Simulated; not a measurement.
BeSe under load (space group I-4m2), r2SCAN with spin-orbit coupling, rigid bands. Condition of this run: uniaxial stress zz = -1 GPa (compression positive) (the target of the relaxation). Band gap 2.94 eV, N_c = 1.31e19 cm⁻³ and N_v = 1.30e19 cm⁻³ at 300 K, conductivity masses along z (a = (0.00, 2.57, 2.61) Å; b = (2.57, 0.00, 2.61) Å; c = (2.57, 2.57, 0.00) Å) of 0.282 mₑ (electrons) and 0.650 mₑ (holes). Take k_BT = 0.02585 eV.

Question: Find the intrinsic carrier density and the intrinsic Fermi level.

Answer: n_i = √(N_c N_v) exp(−E_g/2k_BT) = 1.30e19 × exp(−56.86) = 2.6e-6 cm⁻³. The level lies (k_BT/2) ln(N_v/N_c) = 0 meV from mid-gap (positive towards the conduction band). Each 0.1 eV added to the gap lowers n_i by a factor of 6.9.

Question: What thermal injection velocity √(2k_BT/πm) limits a ballistic channel along the direction named?

Answer: 1.01e7 cm/s for electrons and 6.67e6 cm/s for holes, a ratio of √(m_h/m_e) = 1.52, for dilute carriers.

Question: A film of it is 8 nm thick, with its normal along the direction named. Estimate the confinement energies in an infinite well.

Answer: ħ²π²/(2m t²) = 0.376 eV·nm²/(m/mₑ × t²) gives 20.8 meV for electrons and 9.04 meV for holes, so the gap would widen to about 2.97 eV. Finite barriers and nonparabolic bands lower this, and with several valleys or bands the heaviest mass along the normal sets the lowest level, not this average.

Rigid bands with the computed gap; masses take one relaxation time for all states.
